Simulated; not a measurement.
Consider a 32-atom cell of Cd(S,Se) started in the wurtzite structure, site fractions S 0.500, Se 0.500, short-range order +0.04 among the nearest mixed sites (0 is random, a negative value favours unlike neighbours), space group Cm at the end. Its start:

```xyz
32
Lattice="8.5912 0.0003 -0.0003 -4.2953 7.4404 0.0003 -0.0004 0.0002 14.0468" Properties=species:S:1:pos:R:3 pbc="T T T"
Cd    -0.0674     2.5192    -0.1217
Cd     0.0081     2.4756     7.0813
Cd    -2.1579     6.1165    -0.0197
Cd    -2.1623     6.2032     7.1866
Cd     4.3631     2.5313    -0.0199
Cd     4.2858     2.4917     7.1864
Cd     2.1612     6.1929    -0.1423
Cd     2.1624     6.1922     7.1870
Cd     2.2187     1.1993     3.4089
Cd     2.2214     1.1977    10.5225
Cd    -0.0644     5.0097     3.4528
Cd     0.0001     5.0426    10.5975
Cd     6.3684     1.2716     3.4525
Cd     6.3722     1.1993    10.5972
Cd     4.3564     4.9255     3.4379
Cd     4.2934     4.9619    10.5825
Se     0.0082     2.4755     2.5674
Se    -0.0112     2.4867     9.7463
S     -2.1610     6.1983     2.5662
S     -2.1618     6.1821     9.7434
S      4.2907     2.4930     2.5659
S      4.3043     2.5019     9.7432
Se     2.1643     6.1912     2.5433
S      2.1601     6.1936     9.7537
Se     2.1697     1.2275     6.1108
Se     2.1645     1.2305    13.1891
Se    -0.0029     4.9850     6.1459
S     -0.0020     4.9781    13.1621
Se     6.4206     1.2308     6.1457
S      6.4269     1.2334    13.1618
Se     4.2991     4.9586     6.1301
S      4.2990     4.9587    13.1493
```

The mixing enthalpy is taken against the end members in the wurtzite type, relaxed in the same cell and mesh.

Calculation: PBE (plane waves to 420 eV, PAW). Scalar-relativistic, without spin–orbit coupling; PBE gaps are too small against experiment. Its k-point mesh 4×4×2, Fermi–Dirac width 0.01 eV.

| end member | weight | volume per atom (Å³) | PBE gap (eV) |
|---|---|---|---|
| CdS | 0.500 | 25.98 | 1.12 |
| CdSe | 0.500 | 29.76 | 0.54 |

Question: Predict the alloy's volume, bond lengths, mixing enthalpy and gap.

Answer: The volume per atom is 27.83 Å³ and the Cd–S bonds comes out as 2.584 Å on average, from 2.566 to 2.604 (32). The Cd–Se bonds is 2.667 Å on average, from 2.647 to 2.694 (32) and the mixing enthalpy per site of the mixed sublattice comes out as 12 meV. The departure of the mean lattice parameter from Vegard's line is under 0.15 %, inside the noise of the relaxations. The PBE gap over the mesh and listed points off it comes out as 0.70 eV and the gap bowing from this cell (PBE) is 0.5 eV.
